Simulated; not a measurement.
Start of a relaxation of BeS/ZnO zinc blende (001) superlattice Be7Zn5O6S6 on BeS, with like interfaces (ZnO held in this type, which need not be the stable form):

```yaml
crystal:
  lattice:
    - [3.44791, 0.00000, 0.00000]
    - [0.00000, 3.44791, 0.00000]
    - [0.00000, 0.00000, 28.13269]
  atoms:
    - { symbol: Be, position: [0.00000, 0.00000, 0.00000] }
    - { symbol: S, position: [0.50000, 0.00000, 0.04333] }
    - { symbol: Be, position: [0.50000, 0.50000, 0.08666] }
    - { symbol: S, position: [0.00000, 0.50000, 0.12999] }
    - { symbol: Be, position: [0.00000, 0.00000, 0.17332] }
    - { symbol: S, position: [0.50000, 0.00000, 0.21665] }
    - { symbol: Be, position: [0.50000, 0.50000, 0.25998] }
    - { symbol: S, position: [0.00000, 0.50000, 0.30331] }
    - { symbol: Be, position: [0.00000, 0.00000, 0.34664] }
    - { symbol: S, position: [0.50000, 0.00000, 0.38997] }
    - { symbol: Be, position: [0.50000, 0.50000, 0.43330] }
    - { symbol: S, position: [0.00000, 0.50000, 0.47664] }
    - { symbol: Be, position: [0.00000, 0.00000, 0.51997] }
    - { symbol: O, position: [0.50000, 0.00000, 0.56148] }
    - { symbol: Zn, position: [0.50000, 0.50000, 0.60118] }
    - { symbol: O, position: [0.00000, 0.50000, 0.64088] }
    - { symbol: Zn, position: [0.00000, 0.00000, 0.68058] }
    - { symbol: O, position: [0.50000, 0.00000, 0.72028] }
    - { symbol: Zn, position: [0.50000, 0.50000, 0.75998] }
    - { symbol: O, position: [0.00000, 0.50000, 0.79968] }
    - { symbol: Zn, position: [0.00000, 0.00000, 0.83938] }
    - { symbol: O, position: [0.50000, 0.00000, 0.87908] }
    - { symbol: Zn, position: [0.50000, 0.50000, 0.91878] }
    - { symbol: O, position: [0.00000, 0.50000, 0.95848] }
```

The numbers are results of PBE (plane waves to 420 eV, PAW), not measurements. No spin–orbit coupling. Its k-point mesh 7×7×1, Fermi–Dirac width 0.01 eV.

Held fixed: cell quantities a, b, angles; free forces relaxed under 0.02 eV/Å.

Question: What does it relax into, and how much energy is released?

Answer: The energy falls by 1.259 eV, and the end has space group P-4m2, which the start had and the run cannot lower.

```yaml
crystal:
  lattice:
    - [3.44791, 0.00000, 0.00000]
    - [0.00000, 3.44791, 0.00000]
    - [0.00000, 0.00000, 26.57029]
  atoms:
    - { symbol: Be, position: [0.00000, 0.00000, 0.98545] }
    - { symbol: S, position: [0.50000, 0.00000, 0.03096] }
    - { symbol: Be, position: [0.50000, 0.50000, 0.07643] }
    - { symbol: S, position: [0.00000, 0.50000, 0.12235] }
    - { symbol: Be, position: [0.00000, 0.00000, 0.16824] }
    - { symbol: S, position: [0.50000, 0.00000, 0.21411] }
    - { symbol: Be, position: [0.50000, 0.50000, 0.25998] }
    - { symbol: S, position: [0.00000, 0.50000, 0.30586] }
    - { symbol: Be, position: [0.00000, 0.00000, 0.35173] }
    - { symbol: S, position: [0.50000, 0.00000, 0.39762] }
    - { symbol: Be, position: [0.50000, 0.50000, 0.44353] }
    - { symbol: S, position: [0.00000, 0.50000, 0.48901] }
    - { symbol: Be, position: [0.00000, 0.00000, 0.53452] }
    - { symbol: O, position: [0.50000, 0.00000, 0.56167] }
    - { symbol: Zn, position: [0.50000, 0.50000, 0.60123] }
    - { symbol: O, position: [0.00000, 0.50000, 0.64104] }
    - { symbol: Zn, position: [0.00000, 0.00000, 0.68083] }
    - { symbol: O, position: [0.50000, 0.00000, 0.72037] }
    - { symbol: Zn, position: [0.50000, 0.50000, 0.75998] }
    - { symbol: O, position: [0.00000, 0.50000, 0.79960] }
    - { symbol: Zn, position: [0.00000, 0.00000, 0.83914] }
    - { symbol: O, position: [0.50000, 0.00000, 0.87893] }
    - { symbol: Zn, position: [0.50000, 0.50000, 0.91874] }
    - { symbol: O, position: [0.00000, 0.50000, 0.95830] }
```
